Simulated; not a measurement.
```
CELL_PARAMETERS angstrom
      4.06417     0.00000     0.00000
      0.00000     5.74176     0.00000
      0.00000     0.00000    40.67338
ATOMIC_POSITIONS crystal
  Ge 0.00000 0.99860 0.00153
  Ge 0.50000 0.24829 0.99943
  Ge 0.50000 0.48458 0.05061
  Ge 0.00000 0.73507 0.05037
  Ge 0.00000 0.98769 0.10040
  Ge 0.50000 0.23795 0.10082
  Ge 0.50000 0.48780 0.15084
  Ge 0.00000 0.73811 0.15062
  Ge 0.00000 0.98801 0.20081
  Ge 0.50000 0.23831 0.20091
  Ge 0.50000 0.48800 0.25100
  Ge 0.00000 0.73832 0.25100
  Ge 0.00000 0.98801 0.30118
  Ge 0.50000 0.23831 0.30108
  Ge 0.50000 0.48780 0.35116
  Ge 0.00000 0.73811 0.35138
  Ge 0.00000 0.98769 0.40160
  Ge 0.50000 0.23795 0.40118
  Ge 0.50000 0.48458 0.45138
  Ge 0.00000 0.73507 0.45163
  Ge 0.00000 0.99860 0.50046
  Ge 0.50000 0.24829 0.50257
  Al 0.50000 0.50880 0.55172
  As 0.00000 0.76015 0.55217
  Al 0.00000 0.01607 0.60169
  As 0.50000 0.26457 0.60213
  Al 0.50000 0.51408 0.65174
  As 0.00000 0.76346 0.65137
  Al 0.00000 0.01376 0.70121
  As 0.50000 0.26312 0.70136
  Al 0.50000 0.51368 0.75100
  As 0.00000 0.76321 0.75100
  Al 0.00000 0.01376 0.80078
  As 0.50000 0.26312 0.80064
  Al 0.50000 0.51408 0.85026
  As 0.00000 0.76346 0.85062
  Al 0.00000 0.01607 0.90031
  As 0.50000 0.26457 0.89987
  Al 0.50000 0.50880 0.95028
  As 0.00000 0.76015 0.94983
```

Level of theory: PBE (plane waves to 420 eV, PAW). Scalar-relativistic, without spin–orbit coupling; PBE gaps are too small against experiment. Its k-point mesh 8×6×1, Fermi–Dirac width 0.01 eV.

Task: This cell holds two materials in layers. Name them, and give its gap.

Result: A (110) superlattice of 11 layers of Ge and 9 of AlAs (Ge in the diamond type, AlAs in the zinc blende type), in-plane lattice that of GaAs; the cell holds Ge22Al9As9; the substrate's cell, relaxed on its own mesh, departs from cubic by 0.1 %.
The strain of bulk Ge held on this lattice, in plane and along the normal comes out as -0.24 and -0.34 %, then +0.22 %, the strain of bulk AlAs held on this lattice, in plane and along the normal is +0.33 and +0.23 %, then -0.15 % and the PBE gap of the superlattice over the mesh and listed points off it comes out as 0.10 eV.
